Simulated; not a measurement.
Here is the system:

```
CELL_PARAMETERS angstrom
      4.31135     0.00000     0.00000
      2.15568     3.73374     0.00000
      0.00000     0.00000     7.15601
ATOMIC_POSITIONS crystal
  La 0.66667 0.66667 0.75000
  La 0.33333 0.33333 0.25000
  F  0.33333 0.33333 0.92266
  F  0.66667 0.66667 0.07734
  F  0.66667 0.66667 0.42266
  F  0.33333 0.33333 0.57734
  F  0.00000 0.00000 0.25000
  F  0.00000 0.00000 0.75000
```

No spin polarisation.

The values are results of PBEsol (plane waves to 420 eV, PAW, no spin-orbit coupling), not measurements. Settings: 9×9×5 k-points, 0.05 eV Fermi–Dirac smearing.

Task: What is the computed space group?

Result: P6_3/mmc (No. 194).

Task: Estimate the mean in-plane stress (compression positive).

Result: -9.1 GPa.

The cells carry an imposed strain or load. Whether these cells are dynamically stable was not tested. The cell was made from LaF3 (space group P6_3/mmc, No. 194) by this change: biaxial strain +4.41 %, plane normal [001], relaxed out of plane.

The program is a code for electronic structure.
